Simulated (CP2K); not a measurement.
CP2K 2026.2, DFT, PBE, Gaussian and plane waves, DZVP-MOLOPT bases, GTH-PBE potentials: a series of growing systems, each on 16 ranks. The k mesh and basis are held over the series and aren't claimed converged, least of all for the small cells.

```yaml
SCF method: orbital transformation (no DIAGONALIZATION or MIXING section)
task: scf
basis: Si=DZVP-MOLOPT-SR-GTH-q4 C=DZVP-MOLOPT-SR-GTH-q4
GLOBAL/RUN_TYPE: ENERGY_FORCE
GLOBAL/PRINT_LEVEL: LOW
QS/METHOD: GPW
QS/EPS_DEFAULT: 1e-12
MGRID/CUTOFF: 400 Ry
MGRID/REL_CUTOFF: 50 Ry
SCF/SCF_GUESS: ATOMIC
SCF/EPS_SCF: 1e-06
SCF/MAX_SCF: 25
SCF/OT/MINIMIZER: DIIS
SCF/OT/PRECONDITIONER: FULL_SINGLE_INVERSE
SCF/OUTER_SCF/MAX_SCF: 12
SCF/OUTER_SCF/EPS_SCF: 1e-06
GLOBAL/PREFERRED_DIAG_LIBRARY: ELPA (default)
SCF/OT/ALGORITHM: STRICT (default)
SCF/OT/N_HISTORY_VEC: 7 (default)
MGRID/NGRIDS: 4 (default)
```

It runs on a single node (Intel Xeon 6 (Granite Rapids), 96 cores on 1 socket, 2 hardware threads a core, 3 L3 cache groups, 3 NUMA nodes).

Each time is the median wall time of two to five repeats, run one at a time on the otherwise empty machine; start-up is included. Processes are pinned to neighbouring cores unless said otherwise. The build: conda-forge: MPICH, OpenMP, OpenBLAS, FFTW, ScaLAPACK, ELPA, COSMA, DBCSR on BLAS; another build can shift the numbers. Scratch files lie in a memory file system.

Measured:

| system | basis functions | SCF steps (line-search steps included) | wall time | peak memory |
|---|---|---|---|---|
| 3C-SiC, atoms displaced (Si4C4), 8 atoms | 104 | 71 | 6.29 s | 3.0 GiB |
| 3C-SiC, atoms displaced (Si8C8), 16 atoms | 208 | 64 | 8.21 s | 3.1 GiB |
| 3C-SiC, atoms displaced (Si16C16), 32 atoms | 416 | 48 | 11.0 s | 3.3 GiB |
| 3C-SiC, atoms displaced (Si32C32), 64 atoms | 832 | 44 | 19.1 s | 3.8 GiB |

Still to run:

```
system                                        basis functions
--------------------------------------------  ---------------
3C-SiC, atoms displaced (Si48C48), 96 atoms              1248
3C-SiC, atoms displaced (Si72C72), 144 atoms             1872
```

How long do the larger ones take, and how steeply does the time grow?

The two largest measured give a power of ln(19.1/11.0) / ln(64/32) = 0.80 in the count of atoms; the table sets what it predicts beside the runs.

```json
[
 {"system": "3C-SiC, atoms displaced (Si48C48), 96 atoms", "time by that power": "26 s", "SCF steps (line-search steps included)": "41", "wall time": "24.7 s", "peak memory": "4.6 GiB"},
 {"system": "3C-SiC, atoms displaced (Si72C72), 144 atoms", "time by that power": "37 s", "SCF steps (line-search steps included)": "58", "wall time": "51.6 s", "peak memory": "4.8 GiB"}
]
```

From the smallest system to the largest the time grows as the power 0.7 of the count of atoms; from step to step the powers are 0.4, 0.4, 0.8, 0.6, 1.8.
